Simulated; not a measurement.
Structure of amorphous carbon (C129) (periodic cell):

```xyz
129
Lattice="11.1309 0.5056 -0.1292 0.5056 11.0809 0.0011 -0.1292 0.0011 10.9399" Properties=species:S:1:pos:R:3 pbc="T T T"
C     10.0708     1.8481     8.0821
C      1.4456     2.6846     5.9322
C     10.0985     8.8122     9.0127
C      4.8910     3.4928     1.8788
C      2.7641     0.7706     7.3889
C      9.1146     9.2139     9.8915
C      0.4715     5.4561     4.2272
C      4.7438     6.5665     4.8557
C      1.2647     0.5149     5.4639
C      5.1650     7.1620     7.7781
C     10.3735     5.6403    -0.0492
C      2.3660     6.0340     8.2606
C      3.7735     9.3783     8.4268
C      9.9676     0.6672     8.8825
C      3.1377     3.8940     7.2129
C      4.9577     5.7978     8.0457
C      2.3834     7.4442     8.6271
C      2.8585     3.9920     0.6440
C      8.9312     8.4880     3.3425
C      0.2776     0.3079     6.5463
C      5.9196     9.7783     9.4667
C      9.1250     0.6290    10.0855
C      2.4712     3.8292     5.9973
C      0.1648     2.0621     0.2577
C      7.7304     7.4223     8.5063
C      8.9854     6.1586     0.1810
C      2.2237     6.3521     2.8951
C      0.9903     7.1341     2.7690
C      6.2174     5.8502     3.0925
C      3.5851     5.1284     8.1214
C      2.7112     2.8435     2.7576
C      4.0833     0.8726    10.7160
C      8.6981    10.8790     2.4494
C      4.8166    10.3226     9.0264
C      8.8297     2.0023    10.4751
C      6.8502     7.2465     0.9204
C      8.1680     5.3718     4.7518
C      0.3564     7.0010     7.9371
C      1.0890     2.9777     0.6575
C      3.2202     8.3348     9.4158
C      6.1420     4.9941     8.5417
C      2.4427     0.5153     3.0001
C      4.7048     7.9852     0.5931
C      1.9234     5.3820     4.0251
C      9.7479     6.2030     8.1441
C      8.1013     7.2265     0.2036
C     10.2018     7.5716     8.2620
C      3.0005     9.6726     6.1275
C      1.3704     1.7861     4.6879
C      0.2150     0.7921     0.7782
C      3.7877     8.5090     6.1669
C      3.9779     0.6595     9.3817
C     11.0757     7.0661     3.3501
C      7.2898     3.9971    10.5694
C      3.0688    10.4289     3.7929
C      0.8666    10.7567     1.2739
C      7.5080     0.7371     3.2810
C      9.6782     4.3454    10.7805
C      3.9836     3.5709     3.0438
C     10.5622     1.8917     6.7828
C     11.4665    10.8118     8.5243
C      4.2064     9.9993     2.9950
C      6.0417     8.2142     0.2901
C     10.9503     5.3865     7.9222
C      4.7158     4.0992    10.2871
C      0.9347     8.3864     2.2025
C      2.8017    10.3010     7.4827
C     10.0992     4.2393     5.5659
C      6.9867     2.1263     1.0906
C     10.4983     5.3165     4.6902
C      4.3011     3.9664     0.6261
C      2.0559     1.4060     6.4232
C      9.1866    10.4523    10.7170
C      9.0469    10.3439     1.1886
C      6.5070     9.0230     3.6624
C     11.4015     9.4654     8.8554
C      6.0555     4.3782     9.8212
C      7.4075     8.4953     7.2637
C      3.9999     0.5317     0.9541
C      7.7428     9.3932     6.3257
C      1.2566    10.5697     7.5828
C      3.9528    11.1323     2.0712
C      6.5991     8.9206    10.1943
C      3.3623     2.9645     8.3396
C      0.9221     9.5313     1.7606
C      7.7660     3.9433     6.7892
C      2.0718     1.7789     3.5125
C      3.3997     7.9921    10.7389
C      4.6104     7.0021     1.6453
C      9.2996     6.0689     4.2731
C      7.3684     0.5001     4.7720
C      7.9372     8.2527     9.9624
C      8.3494     6.0661     8.1415
C      5.3630     9.3746     3.3089
C      2.8152     4.6322     4.7963
C      7.8925    10.1354     5.2111
C     10.2482     3.1000     8.7044
C      4.1568     4.3989     4.1012
C      7.2910     1.6102     5.6380
C      8.4660     4.7884     0.0142
C      4.2449     8.2770     7.4374
C      0.9734     5.7377     7.8926
C      7.3190     2.6687     6.3407
C      6.9106     1.7062     2.4356
C      7.7754     9.0215     4.1610
C      9.6445     7.2683     3.5518
C      5.9770     6.5851     1.9384
C      1.4291     6.5921     0.1117
C     10.8596     3.9717     7.8305
C     11.0147     3.3347     6.4347
C      3.3963     1.4997     8.4082
C      2.5904     7.1090     0.5365
C      8.7063     4.4112     5.7340
C      0.6873     5.4563     0.0223
C      7.4579     4.9630     7.7890
C      3.7890     3.9953     9.1708
C      1.1415     8.0323     8.3677
C      4.1534     7.5795     5.1904
C      9.9792     3.0342    10.1919
C      7.7609     2.5515     0.0105
C      3.2010     6.7198     1.8873
C      6.4754     7.6782     7.8379
C      9.1239     9.5543     2.4062
C      6.0015     2.6818     1.9100
C      6.8722     5.4071     4.1802
C      2.5411    10.3914     5.0647
C      5.2934     5.4106     4.2319
C      1.5384     4.2827     0.1581
C      2.2724     2.9925     1.4958
```

The numbers are results of PBE, scalar-relativistic without spin-orbit coupling (plane waves to 420 eV, PAW), not measurements.

It comes from a first-principles melt-quench run, relaxed afterwards. The hot cell started wider than the set density and was brought back towards it in steps. It is a model cell: composition and starting density were chosen by hand, and all elements were melted together. No dispersion term was used. Its density started from a set value of 1.91 and ended at 1.91 g/cm³. Cooling (nominally 2800 K/ps over its main leg) ran many orders faster than in experiment, which tends to leave more defects and strain. A cell of this size samples the disorder only roughly. The volume was held where the preparation left it and the shape relaxed, at a PBE pressure of 0.1 GPa. On a 2×2×2 Γ-centred mesh force components of up to 0.18 eV/Å stay, since the relaxation ran on one k-point at (1/4, 1/4, 1/4).

Bonds are counted up to C-C 1.78 Å.

Give the coordination numbers, mean bond lengths and angles.


```json
{
  "Mean coordination of C": "2.96 (15 with 2, 104 with 3, 10 with 4)",
  "Mean C-C bond": "1.444 Å (spread 0.078 Å, 191 counted)",
  "Bond angle at C": "mean 119.2°, spread 19.9°"
}
```
